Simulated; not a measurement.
Start from CuI in the zinc blende structure (space group F-43m, No. 216; a = 5.939 Å).

One thing is altered: a hydrostatic pressure of 22.5 GPa.

Levels (PAW): PBEsol (420 eV, scalar-relativistic without spin-orbit coupling); r2SCAN (500 eV, without spin-orbit coupling); HSE06 (420 eV, no spin-orbit coupling).

At the geometry relaxed with PBEsol, these levels gave the following band gaps, in shuffled order: (a) 2.24 eV, (b) 2.93 eV, (c) 1.88 eV.

Question: Match each gap to its level.

Answer: (a) r2SCAN; (b) HSE06; (c) PBEsol.

Single points use the geometry relaxed with PBEsol. HSE06 was sampled on its mesh, a few special points and the semilocal edge points, so its gap is an upper bound. With I present, leaving out spin-orbit coupling can change the band edges. Load acts through the strain it causes; cell and atoms are relaxed under it. No phonon test of stability was made. Tetrahedral semiconductors of this kind turn to denser phases somewhere between about 1 and 50 GPa; those were not computed, so compressed cells here can lie past the real transition. The final runs are not spin-polarised.
